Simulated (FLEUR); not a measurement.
Worked example: self-consistent single point of Al₃Sc (Pm-3m, 4 atoms in the cell) in FLEUR.

Level of theory: PBEsol, all-electron FLAPW (FLEUR), scalar-relativistic valence.

```
CELL_PARAMETERS angstrom
      4.07827     0.00000     0.00000
      0.00000     4.07827     0.00000
      0.00000     0.00000     4.07827
ATOMIC_POSITIONS crystal
  Sc 0.00000 0.00000 0.00000
  Al 0.00000 0.50000 0.50000
  Al 0.50000 0.00000 0.50000
  Al 0.50000 0.50000 0.00000
```

Reference input (self-consistent single point, DFT, PBE, all-electron FLAPW (FLEUR), scalar-relativistic valence): Kmax = 4 1/bohr; GmaxXC = 12 1/bohr; xcFunctional = pbe; jspins = 1; l_soc = F; mode = gauss; fermiSmearingEnergy = 0.00999582 Htr; mesh (inpgen div1-3) = 8 8 8; inpgen gamma flag = true; Gmax = 12 1/bohr; numbands = 0; maxIterBroyd = 25. This run's input differs from it in these lines:

```diff
@@ -16,2 +16,3 @@
 &comp jspins=1 /
+&exco xctyp='PBEs' /
 &kpt div1=8 div2=8 div3=8 gamma=t /
@@ -28,3 +29,3 @@
       <coreElectrons ctail="T" frcor="F" kcrel="0" coretail_lmax="0"/>
-      <xcFunctional name="pbe" relativisticCorrections="F"/>
+      <xcFunctional name="PBEs" relativisticCorrections="F"/>
       <magnetism jspins="1"/>
```

Log, with long lists cut:

```
 Iteration:     1   Distance:       4.07287345 me/bohr^3
 Iteration:     2   Distance:       3.80653214 me/bohr^3
 Iteration:     3   Distance:       2.15702354 me/bohr^3
 Iteration:     4   Distance:       0.93954088 me/bohr^3
 Iteration:     5   Distance:       0.99734514 me/bohr^3
   [... 6 lines left out ...]
 Iteration:    12   Distance:       0.00024653 me/bohr^3
 Iteration:    13   Distance:       0.00005279 me/bohr^3
 Iteration:    14   Distance:       0.00003644 me/bohr^3
 Iteration:    15   Distance:       0.00000141 me/bohr^3
 Run finished successfully
 Stop message:
   Structural relaxation: Done

[file out, last iteration]
             iter=     16
[...]
          total density-effective poten   -2.3291891318E+03
          total charge density-energy d   -9.2695215894E+01
 Updated energy parameters for spin:           1
[...]
 fermi energy and band-weighting factors:

[...]
FERMIE:
          first approx. to ef    (T=0)  :   0.296249 htr   (energy of the highest occ. eigenvalue)
          number of occ. states  (T=0)  :        352
          first approx. to seigv (T=0)  :  -5.413576 htr
          sum of weights of occ. states :  10.011719
          sum of semicore charge        :   0.000000 e
          fermi energy=   0.29691 har   work function=  -8.07934 ev
          number of valence electrons=  20.00000
     band-weighting factor for spin=    1
   [... lines left out ...]
          total moment                 =     0.00000
 Direct bandgap for spin            1 :    1.6307708913088415E-002  Htr
 ---->    free energy=                     -1490.4381583034 htr
   [... lines left out ...]
      extrapolation for T->0
 ---->    total electron energy=           -1490.4381583034 htr
 ***** TOTAL FORCES ON ATOMS *****
 TOTAL FORCE FOR ATOM TYPE=  1  X=  0.000   Y=  0.000   Z=  0.000
                       FX_TOT= 0.000000 FY_TOT= 0.000000 FZ_TOT= 0.000000
 TOTAL FORCE FOR ATOM TYPE=  2  X=  0.000   Y=  3.853   Z=  3.853
                       FX_TOT= 0.000000 FY_TOT= 0.000000 FZ_TOT= 0.000000
 Structural relaxation: Done
```

The run converged in 15 iterations. FLEUR gives forces in its relaxation mode, with a further iteration, so its stop message speaks of a relaxation. 

The starting cell has typed, rounded lattice constants, without a prior relaxation at this level. Its lattice was rescaled by a random factor within 2.5 % of one. Values depend on the basis (sphere radii, cutoffs, local orbitals), which need not be converged. The log's line on a gap gives a spacing of levels on this mesh, which the program prints for metals too. With Gaussian smearing the program sets the entropy term to zero, so the lines called free energy and extrapolation for T->0 both give the internal energy. X, Y and Z on the force lines are atomic positions in bohr; the forces are FX_TOT, FY_TOT and FZ_TOT, zero here by symmetry.

Cost on one core of a shared machine: roughly 2 min.
